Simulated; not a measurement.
# Hypothetical Fmmm Ga: response to strain

Consider Ga (space group Fmmm, No. 69; a = 2.7405 Å, b = 5.0608 Å, c = 10.2720 Å; a hypothetical phase, not in the database extracts checked; relaxed with 0.1 eV smearing). Axes: x, y, z lie along a, b, c of the conventional cell.

Strains are applied to the cell and any free atomic positions relax; under biaxial strain the out-of-plane vector relaxes too.

Calculations: r2SCAN+rVV10 (plane waves to 500 eV, PAW, scalar-relativistic without spin-orbit coupling).

Notes on the quantities. energy relative to the base: free energy F.

| change | energy relative to the base | shortest interatomic distance |
|---|---|---|
| base | 0 meV/atom | 2.651 Å |
| biaxial strain +2.91 %, plane normal [001], relaxed out of plane | +10 meV/atom | 2.626 Å |
| isotropic strain −3.83 % | (withheld) | 2.549 Å |
| uniaxial strain ε_xx = −2.79 % | +4.7 meV/atom | 2.639 Å |
| tensor shear ε_xz = +0.95 % | +0.1 meV/atom | 2.647 Å |

**Question.** Complete the table.

**Answer.** 
- isotropic strain −3.83 %, energy relative to the base: +54 meV/atom

Whether these cells are dynamically stable was not tested. The base started in Cmce and relaxed to Fmmm at this level.

The program is a quantum-chemistry and plane-wave code.
